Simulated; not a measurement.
A 145-atom cell of N interstitial in TiSi2 (Cmcm), charge 0, off equilibrium (a step of a relaxation). Computed with PBE, PAW (plane waves to 420 eV). 3×3×4 shifted k-points, no spin polarisation. The relaxation began from host sites. No random moves were made, so the site's symmetry is held. Other starts of this defect can end lower.

```
145
Lattice="14.186 0.000 0.000 0.000 13.563 0.000 0.000 0.000 10.740" Properties=species:S:1:pos:R:3 pbc="T T T"
Ti     0.000     1.399     2.685
Ti     0.000    12.163     0.895
Ti     1.773     5.382     0.895
Ti     1.773     8.180     2.685
Si     0.000     3.387     0.895
Si     0.000     5.979     2.685
Si     0.000     7.584     0.895
Si     0.000    10.176     2.685
Si     1.773     0.803     0.895
Si     1.773     3.394     2.685
Si     1.773    10.168     0.895
Si     1.773    12.760     2.685
Ti     0.000     1.399     6.265
Ti     0.000    12.163     4.475
Ti     1.773     5.382     4.475
Ti     1.773     8.180     6.265
Si     0.000     3.387     4.475
Si     0.000     5.979     6.265
Si     0.000     7.584     4.475
Si     0.000    10.176     6.265
Si     1.773     0.803     4.475
Si     1.773     3.394     6.265
Si     1.773    10.168     4.475
Si     1.773    12.760     6.265
Ti     0.000     1.399     9.845
Ti     0.000    12.163     8.055
Ti     1.773     5.382     8.055
Ti     1.773     8.180     9.845
Si     0.000     3.387     8.055
Si     0.000     5.979     9.845
Si     0.000     7.584     8.055
Si     0.000    10.176     9.845
Si     1.773     0.803     8.055
Si     1.773     3.394     9.845
Si     1.773    10.168     8.055
Si     1.773    12.760     9.845
Ti     3.546     1.399     2.685
Ti     3.546    12.163     0.895
Ti     5.320     5.382     0.895
Ti     5.320     8.180     2.685
Si     3.546     3.387     0.895
Si     3.546     5.979     2.685
Si     3.546     7.584     0.895
Si     3.546    10.176     2.685
Si     5.320     0.803     0.895
Si     5.320     3.394     2.685
Si     5.320    10.168     0.895
Si     5.320    12.760     2.685
Ti     3.546     1.399     6.265
Ti     3.546    12.163     4.475
Ti     5.320     5.382     4.475
Ti     5.320     8.180     6.265
Si     3.546     3.387     4.475
Si     3.546     5.979     6.265
Si     3.546     7.584     4.475
Si     3.546    10.176     6.265
Si     5.320     0.803     4.475
Si     5.320     3.394     6.265
Si     5.320    10.168     4.475
Si     5.320    12.760     6.265
Ti     3.546     1.399     9.845
Ti     3.546    12.163     8.055
Ti     5.320     5.382     8.055
Ti     5.320     8.180     9.845
Si     3.546     3.387     8.055
Si     3.546     5.979     9.845
Si     3.546     7.584     8.055
Si     3.546    10.176     9.845
Si     5.320     0.803     8.055
Si     5.320     3.394     9.845
Si     5.320    10.168     8.055
Si     5.320    12.760     9.845
Ti     7.093     1.399     2.685
Ti     7.093    12.163     0.895
Ti     8.866     5.382     0.895
Ti     8.866     8.180     2.685
Si     7.093     3.387     0.895
Si     7.093     5.979     2.685
Si     7.093     7.584     0.895
Si     7.093    10.176     2.685
Si     8.866     0.803     0.895
Si     8.866     3.394     2.685
Si     8.866    10.168     0.895
Si     8.866    12.760     2.685
Ti     7.093     1.399     6.265
Ti     7.093    12.163     4.475
Ti     8.866     5.382     4.475
Ti     8.866     8.180     6.265
Si     7.093     3.387     4.475
Si     7.093     5.979     6.265
Si     7.093     7.584     4.475
Si     7.093    10.176     6.265
Si     8.866     0.803     4.475
Si     8.866     3.394     6.265
Si     8.866    10.168     4.475
Si     8.866    12.760     6.265
Ti     7.093     1.399     9.845
Ti     7.093    12.163     8.055
Ti     8.866     5.382     8.055
Ti     8.866     8.180     9.845
Si     7.093     3.387     8.055
Si     7.093     5.979     9.845
Si     7.093     7.584     8.055
Si     7.093    10.176     9.845
Si     8.866     0.803     8.055
Si     8.866     3.394     9.845
Si     8.866    10.168     8.055
Si     8.866    12.760     9.845
Ti    10.639     1.399     2.685
Ti    10.639    12.163     0.895
Ti    12.412     5.382     0.895
Ti    12.412     8.180     2.685
Si    10.639     3.387     0.895
Si    10.639     5.979     2.685
Si    10.639     7.584     0.895
Si    10.639    10.176     2.685
Si    12.412     0.803     0.895
Si    12.412     3.394     2.685
Si    12.412    10.168     0.895
Si    12.412    12.760     2.685
Ti    10.639     1.399     6.265
Ti    10.639    12.163     4.475
Ti    12.412     5.382     4.475
Ti    12.412     8.180     6.265
Si    10.639     3.387     4.475
Si    10.639     5.979     6.265
Si    10.639     7.584     4.475
Si    10.639    10.176     6.265
Si    12.412     0.803     4.475
Si    12.412     3.394     6.265
Si    12.412    10.168     4.475
Si    12.412    12.760     6.265
Ti    10.639     1.399     9.845
Ti    10.639    12.163     8.055
Ti    12.412     5.382     8.055
Ti    12.412     8.180     9.845
Si    10.639     3.387     8.055
Si    10.639     5.979     9.845
Si    10.639     7.584     8.055
Si    10.639    10.176     9.845
Si    12.412     0.803     8.055
Si    12.412     3.394     9.845
Si    12.412    10.168     8.055
Si    12.412    12.760     9.845
N      0.000     9.482     0.895
```

Question: Which atoms (counted from 1) feel the largest forces, and how much energy is released by the end of this relaxation?

Answer: 
```
atom      Fx     Fy     Fz  size (eV/Å)
-----  -----  -----  -----  -----------
Si11    1.64   0.25   0.00         1.65
Si119  -1.64   0.25   0.00         1.65
Si32    0.00   0.26  -1.61         1.63
Si8     0.00   0.26   1.61         1.63
Si7     0.00  -1.58   0.00         1.58
```
Relaxation lowers the energy by 3.00 eV.
